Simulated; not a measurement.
We look at the energy of one form of SiS2 over another. The value is E(A) − E(B), in meV per atom.

A: SiS2 (I-42d), 6 atoms in the cell; this is a cell whose start was taken from, or built on, an entry of a structure database, and that this text hasn't matched to a measured one, k-point mesh 8×8×8 on the run's own vectors.
```xyz
6
Lattice="5.3973 0.0000 0.0000 0.0000 5.3973 0.0000 -2.6986 -2.6986 4.3820" Properties=species:S:1:pos:R:3 pbc="T T T"
Si     0.0000     2.6986     2.1910
Si     0.0000     0.0000     0.0000
S      1.3493     1.4454     3.2865
S      4.1440     1.3493     1.0955
S     -1.3493    -1.4454     3.2865
S      1.2532     4.0479     1.0955
```

B: SiS2 (Ibam), 6 atoms in the cell, k-point mesh 8×8×8 on the run's own vectors.
```yaml
crystal:
  lattice:
    - [0.00000, 0.00000, 5.52669]
    - [5.42214, 0.00000, 0.00000]
    - [-2.71107, 4.76928, -2.76335]
  atoms:
    - { symbol: Si, position: [0.75000, 0.00000, 0.00000] }
    - { symbol: Si, position: [0.25000, 0.00000, 0.00000] }
    - { symbol: S, position: [0.11930, 0.33613, 0.23859] }
    - { symbol: S, position: [0.88070, 0.66387, 0.76141] }
    - { symbol: S, position: [0.38070, 0.09754, 0.76141] }
    - { symbol: S, position: [0.61930, 0.90246, 0.23859] }
```

Plane-wave PAW calculations with the program, its default PAW set, cutoff 420 eV, 500 eV for r2SCAN. The structures are at rest with PBE+D3(BJ); other levels are single points on them. HSE06 runs on coarser k-point meshes, mended by the PBE difference between the two meshes. Neutral cells; Fermi-Dirac smearing of at most 0.05 eV in the solids, energies taken to zero width. The lattices are those relaxed with PBE+D3(BJ), so at other levels the solids can be strained, which adds to the spread. A dispersion term (D3(BJ), or D4 for r2SCAN) was computed beside PBE, r2SCAN and HSE06, not RPBE, and is taken off wherever the name lacks it. Nuclei at rest; no vibrational terms. The structures are the rest points that the relaxations reached, not proven lowest.

Levels: PBE, PBE+D3(BJ), RPBE, r2SCAN, r2SCAN+D4, HSE06.

### Question
Which lies lower at each level?

### Answer
SiS2 (Ibam) (B): PBE (34), RPBE (65), r2SCAN (17), r2SCAN+D4 (5), HSE06 (37); SiS2 (I-42d) (A): PBE+D3(BJ) (-4) (values in meV/atom; within 2 meV/atom of zero counts as too close to call). The levels shown span 69 meV/atom, from PBE+D3(BJ) (-4) to RPBE (65). They disagree on the sign.
